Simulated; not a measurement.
Start from BN in the zinc blende structure (space group F-43m, No. 216; a = 3.606 Å).

Levels (PAW): PBEsol (420 eV, without spin-orbit coupling); r2SCAN (500 eV, no spin-orbit coupling); HSE06 (420 eV, without spin-orbit coupling).

At the geometry relaxed with PBEsol, these levels gave the following band gaps, in shuffled order: (a) 5.80 eV, (b) 4.30 eV, (c) 5.01 eV.

Match each gap to its level.

(a) HSE06; (b) PBEsol; (c) r2SCAN.

Single points use the geometry relaxed with PBEsol. The hybrid gap comes from the SCF mesh plus the semilocal run's edge points and a few special points and is an upper bound. No phonon test of stability was made.
